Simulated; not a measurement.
Unnamed-code run on a (001) slab of Li2ZrN2 (cut from a parent of space group no. 164; 10 atoms in the cell): self-consistent single point.

Method: PBEsol, default PAW files made with PBE (plane waves; the unnamed code).

The change in words: vacuum of 5 angstrom (first run: 14 Å). Reference geometry:
```xyz
10
Lattice="3.2881 0.0000 0.0000 -1.6441 2.8476 0.0000 0.0000 0.0000 23.6311" Properties=species:S:1:pos:R:3 pbc="T T T"
Li     1.6441     0.9492    11.1810
Li     0.0000     1.8984     7.0000
Zr     0.0000     0.0000     9.0905
N      1.6441     0.9492     7.8746
N      0.0000     1.8984    10.3064
Li     1.6441     0.9492    16.6311
Li     0.0000     1.8984    12.4501
Zr     0.0000     0.0000    14.5406
N      1.6441     0.9492    13.3247
N      0.0000     1.8984    15.7566
```

Reference input (self-consistent single point, DFT, PBEsol, plane waves, default PAW files made with PBE): basis.ecutwfc = 420 eV; kpoints.mp_grid.grid = 8 8 1; hamiltonian.xc = pbesol; hamiltonian.pseudopotentials = {kind: paw} (the program's default PAW files); scf.occupations.method = fermi_dirac; scf.occupations.width = 0.02 eV. This run's input differs from it in these lines:

Unnamed-code input:
```diff
@@ -4,14 +4,14 @@
     - [-1.644072, 2.847617, 0.000000]
-    - [0.000000, 0.000000, 23.631117]
+    - [0.000000, 0.000000, 14.631098]
   atoms:
-    - { symbol: Li, position: [0.666667, 0.333333, 0.473148] }
-    - { symbol: Li, position: [0.333333, 0.666667, 0.296220] }
-    - { symbol: Zr, position: [0.000000, 0.000000, 0.384684] }
-    - { symbol: N, position: [0.666667, 0.333333, 0.333231] }
-    - { symbol: N, position: [0.333333, 0.666667, 0.436137] }
-    - { symbol: Li, position: [0.666667, 0.333333, 0.703780] }
-    - { symbol: Li, position: [0.333333, 0.666667, 0.526852] }
-    - { symbol: Zr, position: [0.000000, 0.000000, 0.615316] }
-    - { symbol: N, position: [0.666667, 0.333333, 0.563863] }
-    - { symbol: N, position: [0.333333, 0.666667, 0.666774] }
+    - { symbol: Li, position: [0.666667, 0.333333, 0.456631] }
+    - { symbol: Li, position: [0.333333, 0.666667, 0.170869] }
+    - { symbol: Zr, position: [0.000000, 0.000000, 0.313750] }
+    - { symbol: N, position: [0.666667, 0.333333, 0.230646] }
+    - { symbol: N, position: [0.333333, 0.666667, 0.396853] }
+    - { symbol: Li, position: [0.666667, 0.333333, 0.829131] }
+    - { symbol: Li, position: [0.333333, 0.666667, 0.543369] }
+    - { symbol: Zr, position: [0.000000, 0.000000, 0.686250] }
+    - { symbol: N, position: [0.666667, 0.333333, 0.603147] }
+    - { symbol: N, position: [0.333333, 0.666667, 0.769362] }
 basis:
```

Output (repeated stretches shortened):

```
SCF iter   1: F=—  HF=-10594.882435 eV  |F-HF|=—  |Δ(HF+E_count)|=         —  Δρ=1.09e-2  dr2=2.56e-1  ethr=1.77e-3  ⟨swp⟩=6.6  Hψ=1607  notcnv=0  defer=4
all-band conjugate gradients solve this SCF's bands
preconditioner: auto → Resta (q_TF=auto, 2.350 Å⁻¹)
SCF iter   2: F=—  HF=-10594.838881 eV  |F-HF|=—  |Δ(HF+E_count)|=   4.36e-2  Δρ=3.97e-3  dr2=2.41e-2  ethr=4.57e-4  ⟨swp⟩=2.2  Hψ=647  notcnv=0  defer=19
   [... lines left out ...]
SCF iter   6: F=—  HF=-10594.834860 eV  |F-HF|=—  |Δ(HF+E_count)|=   2.08e-4  Δρ=8.61e-5  dr2=8.25e-5  ethr=4.68e-7  ⟨swp⟩=2.0  Hψ=504  notcnv=0  defer=19
SCF iter   7: F=—  HF=-10594.835023 eV  |F-HF|=—  |Δ(HF+E_count)|=   1.62e-4  Δρ=5.70e-5  dr2=1.33e-5  ethr=1.47e-7  ⟨swp⟩=2.2  Hψ=506  notcnv=0  defer=19
SCF iter   8: F=—  HF=-10594.835046 eV  |F-HF|=—  |Δ(HF+E_count)|=   2.28e-5  Δρ=1.41e-5  dr2=3.92e-7  ethr=2.37e-8  ⟨swp⟩=2.4  Hψ=501  notcnv=0  defer=19
SCF iter   9: F=-10594.835047 eV  HF=-10594.835047 eV  |F-HF|=6.61e-8  |Δ(HF+E_count)|=   9.48e-7  Δρ=3.07e-6  dr2=1.74e-8  ethr=1.79e-10  ⟨swp⟩=12.1  Hψ=1693  notcnv=0
SCF 1 converged in 9 iterations: F = -10594.835047 eV  dr2 = 1.74e-8
Free energy (F): -10594.835047 eV
Internal energy: -10594.835047 eV  (E = F + TS)
E sigma→0 (E₀):  -10594.835047 eV
Fermi energy:    6.787757 eV
--- Forces (eV/Å), atoms counted from 1 ---
  atom   1  Li     0.00000000    -0.00000000    -0.06474608
  atom   2  Li    -0.00000000     0.00000000     0.10848336
  atom   3  Zr    -0.00000000     0.00000000    -0.03052394
  atom   4  N     -0.00000000    -0.00000000     0.24715126
  atom   5  N      0.00000000     0.00000000    -0.20950533
  atom   6  Li     0.00000000     0.00000000    -0.10848336
  atom   7  Li    -0.00000000     0.00000000     0.06474608
  atom   8  Zr     0.00000000    -0.00000000     0.03052394
  atom   9  N     -0.00000000    -0.00000000     0.20950533
  atom  10  N      0.00000000     0.00000000    -0.24715126
--- Stress (GPa, compression-positive) ---
       -5.405217       0.000000       0.000000
        0.000000      -5.405217      -0.000000
        0.000000      -0.000000      -2.599281
  P = ⅓ Tr σ = -4.4699 GPa (-44.699 kbar)
  The stress holds the Pulay correction. Without it, at fixed plane waves, as pw.x and ABINIT print it: P = -4.7402 GPa
```

The run converged in 9 iterations. Against the reference run the free energy hardly moves (within 1 meV/atom), the largest force goes from 0.240 to 0.247 eV/Å and the gap on the mesh goes from 1.230 to 0.777 eV.

The starting cell comes from a database of computed structures (which also holds hypothetical and non-ambient phases and stackings), without a prior relaxation at this level. The slab is cut from that crystal, and its faces are unrelaxed. Its lattice was rescaled by up to half a per cent. Spin polarisation is off, though cut faces can carry moments; a gap of a slab can lie between surface states.
